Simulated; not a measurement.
zinc blende GaAs, (111) cell, strained to InP (held in plane at the lattice of InP): strain +3.73 and +3.73 % in plane, -1.45 % along the normal after relaxing.

```xyz
6
Lattice="4.2144 0.0000 0.0000 -2.1072 3.6497 0.0000 0.0000 0.0000 9.8074" Properties=species:S:1:pos:R:3 pbc="T T T"
Ga     0.0000     0.0000    -0.0202
As     0.0000     0.0000     2.4721
Ga     0.0000     2.4332     3.2489
As     0.0000     2.4332     5.7412
Ga     2.1072     1.2166     6.5180
As     2.1072     1.2166     9.0103
```

Values marked by level come from PBE (plane waves to 420 eV, PAW); r2SCAN (plane waves to 500 eV, PAW); PBE with spin-orbit coupling (plane waves to 420 eV, PAW); HSE06 (plane waves to 420 eV, PAW); HSE06 with spin-orbit coupling (plane waves to 420 eV, PAW). Geometries and values that name no level are of the first. Values not marked SOC have no spin–orbit coupling; PBE gaps are too small against experiment. Its k-point mesh 9×9×3, Fermi–Dirac width 0.01 eV. HSE06 ran on meshes of its own (6×6×2); its edges and gaps are taken over the mesh and over extra points off it, mostly where PBE has its edges.

All levels ran on one geometry.

| level | mesh | gap (eV) | valence edge over the mean potential (eV) | conduction edge (eV) |
|---|---|---|---|---|
| PBE | 9×9×3 | 0.09 | – | – |
| r2SCAN | 9×9×3 | 0.17 | 1.08 | 1.25 |
| HSE06 | 6×6×2 | (withheld) | (withheld) | (withheld) |
| PBE+SOC | 9×9×3 | under 0.05 | – | – |
| HSE06+SOC | 6×6×2 | (withheld) | (withheld) | (withheld) |

Question: Fill in the missing entries.

Answer: 
- HSE06, gap (eV): 0.39
- HSE06, valence edge over the mean potential (eV): 0.95
- HSE06, conduction edge (eV): 1.33
- HSE06+SOC, gap (eV): 0.32
- HSE06+SOC, valence edge over the mean potential (eV): 1.02
- HSE06+SOC, conduction edge (eV): 1.34
